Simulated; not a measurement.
A self-consistent single point of InN (F-43m, 2 atoms in the cell) with the unnamed code.

Method: PBEsol, PAW files made with PBE (plane waves; the unnamed code).

```xyz
2
Lattice="0.0000 2.5628 2.5628 2.5628 0.0000 2.5628 2.5628 2.5628 0.0000" Properties=species:S:1:pos:R:3 pbc="T T T"
In     0.0000     0.0000     0.0000
N      1.2814     1.2814     1.2814
```

Reference input (self-consistent single point, DFT, PBEsol, plane waves, PAW files made with PBE): basis.ecutwfc = 420 eV; kpoints.mp_grid.grid = 11 11 11; hamiltonian.xc = pbesol; hamiltonian.pseudopotentials = {kind: paw} (the program's default PAW files); scf.occupations.method = cold; scf.occupations.width = 0.2 eV. This run's input differs from it in these lines:

Unnamed-code input:
```diff
@@ -12,3 +12,3 @@
 kpoints:
-  mp_grid: { grid: [11, 11, 11] }
+  mp_grid: { grid: [22, 22, 22] }
 hamiltonian:
```

Output, abridged:

```
SCF iter   1: F=—  HF=-5904.167666 eV  |F-HF|=—  |Δ(HF+E_count)|=         —  Δρ=5.48e-2  dr2=1.39e0  ethr=3.10e-3  ⟨swp⟩=5.0  Hψ=23504  notcnv=0
all-band conjugate gradients solve this SCF's bands
preconditioner: auto → none
SCF iter   2: F=—  HF=-5903.867183 eV  |F-HF|=—  |Δ(HF+E_count)|=   2.87e-1  S|Δr|=   1.50e-2  Δρ=2.32e-2  dr2=2.47e-1  ethr=3.10e-3  ⟨swp⟩=2.0  Hψ=8189  notcnv=0
   [... lines left out ...]
SCF 1 converged in 13 iterations: F = -5903.803680 eV  dr2 = 6.09e-8
Stability not checked (fill_not_monotonic)
Free energy (F): -5903.803680 eV
F+E_penalty+E_count: -5903.835325 eV  (lagrangian_ev)
Internal energy: -5903.804072 eV  (E = F + TS)
E sigma→0 (E₀):  -5903.803810 eV
Entropy (-TS):   0.000392 eV (0.196 meV/atom)
Fermi energy:    8.614489 eV
--- Forces (eV/Å), atoms counted from 1 ---
  atom   1  In     0.00000000    -0.00000000    -0.00000000
  atom   2  N     -0.00000000    -0.00000000     0.00000000
--- Stress (GPa, compression-positive) ---
       -8.928173      -0.000000      -0.000000
        0.000000      -8.928173       0.000000
       -0.000000       0.000000      -8.928173
  P = ⅓ Tr σ = -8.9282 GPa (-89.282 kbar)
  The stress holds the Pulay correction. Without it, at fixed plane waves, as pw.x and ABINIT print it: P = -9.1086 GPa
```

The run converged in 13 iterations. Against the reference run the printed free energy F goes up by 4.7 meV/atom, but nearly all of this comes from occupations that slightly miss the electron count under cold smearing. With the count term added (F+E_penalty+E_count), the energy only goes from -5903.835515 to -5903.835325 eV per cell, so it was already well converged with the mesh. The pressure hardly changes (-9.01 to -8.93 GPa) and the gap on the mesh stays at 0.000 eV.

The starting cell comes from a database of computed structures (which also holds hypothetical and non-ambient phases and stackings), without a prior relaxation at this level. Its lattice was rescaled by a random factor within 2.5 % of one. With a pressure of about -9 GPa the cell is away from its equilibrium volume at this level. The unnamed code's pressure includes its estimate of the finite-basis (Pulay) stress.
